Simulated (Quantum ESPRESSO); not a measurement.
Quantum ESPRESSO is run on Na₂TlAsF₆ (Fm-3m, 10 atoms in the cell), and the run fails. The aim is a self-consistent single point with DFT, PBEsol, plane waves, GBRV 1.5 ultrasoft (PBESOL) pseudopotentials.

Cell that was meant: a = 6.5681 Å, b = 6.5681 Å, c = 6.5681 Å, α = 60.00°, β = 60.00°, γ = 60.00°.

Part of the input:

```fortran
  ecutrho = 200,
  occupations = 'fixed',
  nbnd = 47,
  mixing_beta = 0.3,
/
&electrons
  conv_thr = 1e-10,
/
ATOMIC_SPECIES
Na    22.9898  na_pbesol_v1.5.uspp.F.UPF
Tl   204.3800  tl_pbesol_v1.2.uspp.F.UPF
```

Log, with long lists cut:

```
     This program is part of the open-source Quantum ESPRESSO suite
     for quantum simulation of materials; please cite

 %%%%%%%%%%%%%%%%%%%%%%%%%%%%%%%%%%%%%%%%%%%%%%%%%%%%%%%%%%%%%%%%%%%%%%%%%%%%%%
     Error in routine  read_namelists (1):
      bad line in namelist &system: "  mixing_beta = 0.3," (error could be in the previous line)
 %%%%%%%%%%%%%%%%%%%%%%%%%%%%%%%%%%%%%%%%%%%%%%%%%%%%%%%%%%%%%%%%%%%%%%%%%%%%%%

     stopping ...
```

Q: From the messages shown, name the fault and mend the input.

A: The fault is a keyword in the wrong namelist. Each namelist knows its own keys alone. To fix it, move mixing_beta from &system to &electrons. The program stopped before any SCF iteration.

An input that runs soundly differs in these lines (not the only fix; some lines may just follow from the change or write a value another way):
```diff
   nbnd = 47,
-  mixing_beta = 0.3,
 /
 &electrons
   conv_thr = 1e-10,
+  mixing_beta = 0.3,
 /
```

With that input, the run converged in 13 iterations: free energy E − TS -9070.1607 eV; top of the valence band (on the code's own zero) 3.03 eV; gap on the k-point mesh 2.39 eV; pressure -1.96 GPa; largest force (vector length) 0.073 eV/Å (DFT, PBEsol, plane waves, GBRV 1.5 ultrasoft (PBESOL) pseudopotentials).

On the sound input: the starting cell comes from a database of computed structures (which also holds hypothetical and non-ambient phases and stackings), without a prior relaxation at this level. Spin-orbit coupling is off. The shifted mesh does not hold Γ, so a gap read on it misses any band edge there.
